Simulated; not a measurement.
Consider SnS2 in the rutile structure (space group P4_2/mnm, No. 136; a = 6.0706 Å, c = 3.7875 Å; a hypothetical phase, not in the database extracts checked).

Now apply this change: a hydrostatic pressure of 4.2 GPa.

Levels (PAW, earlier PAW set): PBEsol (420 eV, no spin-orbit coupling); HSE06 (420 eV, no spin-orbit coupling); PBEsol+SOC (420 eV, with spin-orbit coupling).

One geometry, relaxed with PBEsol, under each level:

| level | band gap | pressure |
|---|---|---|
| PBEsol | zero | 4.2 GPa |
| HSE06 | [?] | – |
| PBEsol+SOC | zero | 4.2 GPa |

### Question
Give the withheld HSE06 results.

### Answer

- HSE06, band gap: 0.18 eV

Single points use the geometry relaxed with PBEsol. HSE06 gaps are upper bounds (no full band path). The spin-orbit shifts are approximate. Load acts through the strain it causes; cell and atoms are relaxed under it. Whether these cells are dynamically stable was not tested. The runs without spin-orbit coupling are not spin-polarised. Gaps under 0.05 eV, about the width of the smearing, are given as zero. A zero or small gap of SnS2 can be the functional's error rather than a property of the material.
